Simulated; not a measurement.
Input and output of a self-consistent single point for the (110) slab of TePb (cut from a parent of space group no. 225; 16 atoms in the cell) (unnamed code).

Method of the run: PBE, PAW files (plane waves; the unnamed code).

The change in words: vacuum of 4 angstrom (first run: 12 Å). Reference geometry:
```
CELL_PARAMETERS angstrom
      6.60721     0.00000     0.00000
      0.00000     9.34400     0.00000
      0.00000     0.00000    18.93860
ATOMIC_POSITIONS crystal
  Te 0.00000 0.62500 0.43894
  Te 0.50000 0.37500 0.31681
  Te 0.50000 0.87500 0.31681
  Te 0.00000 0.12500 0.43894
  Te 0.00000 0.12500 0.68319
  Te 0.50000 0.87500 0.56107
  Te 0.50000 0.37500 0.56107
  Te 0.00000 0.62500 0.68319
  Pb 0.00000 0.87500 0.31681
  Pb 0.50000 0.12500 0.43894
  Pb 0.50000 0.62500 0.43894
  Pb 0.00000 0.37500 0.31681
  Pb 0.00000 0.37500 0.56107
  Pb 0.50000 0.62500 0.68319
  Pb 0.50000 0.12500 0.68319
  Pb 0.00000 0.87500 0.56107
```

Reference input (self-consistent single point, DFT, PBE, plane waves, PAW files): kpoints.mp_grid.grid = 3 2 1; hamiltonian.xc = pbe; hamiltonian.pseudopotentials = {kind: paw} (the program's default PAW files); scf.occupations.method = cold; scf.occupations.width = 0.05 eV. This run's input differs from it in these lines:

Unnamed-code input:
```diff
@@ -5,20 +5,20 @@
     - [0.000000, 9.344003, 0.000000]
-    - [0.000000, 0.000000, 18.938600]
+    - [0.000000, 0.000000, 10.938611]
   atoms:
-    - { symbol: Te, position: [0.000000, 0.625000, 0.438940] }
-    - { symbol: Te, position: [0.500000, 0.375000, 0.316813] }
-    - { symbol: Te, position: [0.500000, 0.875000, 0.316813] }
-    - { symbol: Te, position: [0.000000, 0.125000, 0.438940] }
-    - { symbol: Te, position: [0.000000, 0.125000, 0.683187] }
-    - { symbol: Te, position: [0.500000, 0.875000, 0.561066] }
-    - { symbol: Te, position: [0.500000, 0.375000, 0.561066] }
-    - { symbol: Te, position: [0.000000, 0.625000, 0.683187] }
-    - { symbol: Pb, position: [0.000000, 0.875000, 0.316813] }
-    - { symbol: Pb, position: [0.500000, 0.125000, 0.438940] }
-    - { symbol: Pb, position: [0.500000, 0.625000, 0.438940] }
-    - { symbol: Pb, position: [0.000000, 0.375000, 0.316813] }
-    - { symbol: Pb, position: [0.000000, 0.375000, 0.561066] }
-    - { symbol: Pb, position: [0.500000, 0.625000, 0.683187] }
-    - { symbol: Pb, position: [0.500000, 0.125000, 0.683187] }
-    - { symbol: Pb, position: [0.000000, 0.875000, 0.561066] }
+    - { symbol: Te, position: [0.000000, 0.625000, 0.394284] }
+    - { symbol: Te, position: [0.500000, 0.375000, 0.182839] }
+    - { symbol: Te, position: [0.500000, 0.875000, 0.182839] }
+    - { symbol: Te, position: [0.000000, 0.125000, 0.394284] }
+    - { symbol: Te, position: [0.000000, 0.125000, 0.817161] }
+    - { symbol: Te, position: [0.500000, 0.875000, 0.605727] }
+    - { symbol: Te, position: [0.500000, 0.375000, 0.605727] }
+    - { symbol: Te, position: [0.000000, 0.625000, 0.817161] }
+    - { symbol: Pb, position: [0.000000, 0.875000, 0.182839] }
+    - { symbol: Pb, position: [0.500000, 0.125000, 0.394284] }
+    - { symbol: Pb, position: [0.500000, 0.625000, 0.394284] }
+    - { symbol: Pb, position: [0.000000, 0.375000, 0.182839] }
+    - { symbol: Pb, position: [0.000000, 0.375000, 0.605727] }
+    - { symbol: Pb, position: [0.500000, 0.625000, 0.817161] }
+    - { symbol: Pb, position: [0.500000, 0.125000, 0.817161] }
+    - { symbol: Pb, position: [0.000000, 0.875000, 0.605727] }
 kpoints:
```

Output (repeated stretches shortened):

```
SCF iter   1: F=—  HF=-151120.624890 eV  |F-HF|=—  |Δ(HF+E_count)|=         —  Δρ=2.68e-2  dr2=1.71e1  ethr=3.10e-3  ⟨swp⟩=7.2  Hψ=2446  notcnv=0  defer=3
all-band conjugate gradients solve this SCF's bands
preconditioner: auto → Resta (q_TF=auto, 2.296 Å⁻¹)
SCF iter   2: F=—  HF=-151115.844283 eV  |F-HF|=—  |Δ(HF+E_count)|=    4.78e0  S|Δr|=    0.00e0  Δρ=9.21e-3  dr2=1.57e0  ethr=3.10e-3  ⟨swp⟩=3.0  Hψ=853  notcnv=0  defer=73
   [... lines left out ...]
SCF iter   8: F=—  HF=-151115.505784 eV  |F-HF|=—  |Δ(HF+E_count)|=   6.54e-5  S|Δr|=    0.00e0  Δρ=1.56e-5  dr2=2.65e-6  ethr=1.80e-8  ⟨swp⟩=3.0  Hψ=1056  notcnv=0  defer=73
SCF iter   9: F=—  HF=-151115.505791 eV  |F-HF|=—  |Δ(HF+E_count)|=   6.49e-6  S|Δr|=    0.00e0  Δρ=4.09e-6  dr2=1.91e-7  ethr=1.11e-9  ⟨swp⟩=3.0  Hψ=1090  notcnv=0  defer=73
SCF iter  10: F=-151115.505791 eV  HF=-151115.505791 eV  |F-HF|=2.40e-8  |Δ(HF+E_count)|=   3.98e-7  S|Δr|=    0.00e0  Δρ=1.11e-6  dr2=1.47e-8  ethr=4.17e-11  ⟨swp⟩=15.0  Hψ=3553  notcnv=0
SCF 1 converged in 10 iterations: F = -151115.505791 eV  dr2 = 1.47e-8
Stability not checked (fill_not_monotonic)
Free energy (F): -151115.505791 eV
Internal energy: -151115.505791 eV  (E = F + TS)
E sigma→0 (E₀):  -151115.505791 eV
Fermi energy:    6.381236 eV
--- Forces (eV/Å), atoms counted from 1 ---
  atom   1  Te    -0.00000000    -0.00000000    -0.71974604
  atom   2  Te     0.00000000     0.00000000     0.16890600
  atom   3  Te     0.00000000     0.00000000     0.16890600
  atom   4  Te    -0.00000000    -0.00000000    -0.71974604
  atom   5  Te    -0.00000000     0.00000000    -0.16890600
   [... lines left out ...]
  atom  16  Pb    -0.00000000     0.00000000     0.83613144
--- Stress (GPa, compression-positive) ---
       -2.122753       0.000000       0.000000
        0.000000      -1.515260       0.000000
        0.000000       0.000000      -2.072072
  P = ⅓ Tr σ = -1.9034 GPa (-19.034 kbar)
  The stress holds the Pulay correction. Without it, at fixed plane waves, as pw.x and ABINIT print it: P = -1.9230 GPa
```

The run converged in 10 iterations. Against the reference run the free energy falls by 35.7 meV/atom, the largest force goes from 0.925 to 0.836 eV/Å and the gap on the mesh goes from 0.958 to 1.017 eV.

The starting cell comes from a database of computed structures (which also holds hypothetical and non-ambient phases and stackings), without a prior relaxation at this level. The slab is cut from that crystal, and its faces are unrelaxed. Its lattice was rescaled in the plane by a random factor within 2.5 % of one. Spin-orbit coupling is off. Spin polarisation is off, though cut faces can carry moments; a gap of a slab can lie between surface states.
